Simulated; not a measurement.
V_Al+O_N in wurtzite AlN (the name describes the start): one set of geometries, relaxed with PBE, evaluated (PAW, plane waves to 420 eV, 500 eV under r2SCAN) with PBE, r2SCAN.

Set-up: 96-site cell; 2×2×2 shifted k-points; start: the Al site; N 1.91 Å away, along c; charged states image-corrected; corrections reach 1.2 eV, so highly charged states may be off by several tenths; relaxed from one start, so a lower configuration may exist; flagged in the runs: a host whose relaxation on this sampling wasn't shown to rest, a strain field that reaches the edge of the cell.

| quantity | PBE | r2SCAN |
|---|---|---|
| host gap (eV) | 4.03 | ___ |
| ε(+1/0) above the VBM (eV) | 0.10 | ___ |
| ε(0/−1) above the VBM (eV) | 1.07 | not settled |
| ε(−1/−2) above the VBM (eV) | 1.86 | not settled |
| largest moment on one atom at charge +1 (μB) | 0.53 | ___ |
| neutral formation energy against fcc Al, N2 molecule in a box, O2 molecule in a box (eV) | 4.37 | ___ |
| largest moment on one atom at charge 0 (μB) | 0.40 | ___ |

Question: Given the lower rungs, what does r2SCAN give?

Answer: 
- host gap (eV), r2SCAN: 4.67
- ε(+1/0) above the VBM (eV), r2SCAN: 0.56
- largest moment on one atom at charge +1 (μB), r2SCAN: 0.58
- neutral formation energy against fcc Al, N2 molecule in a box, O2 molecule in a box (eV), r2SCAN: 4.77
- largest moment on one atom at charge 0 (μB), r2SCAN: 0.45

The program is a code for electronic structure.
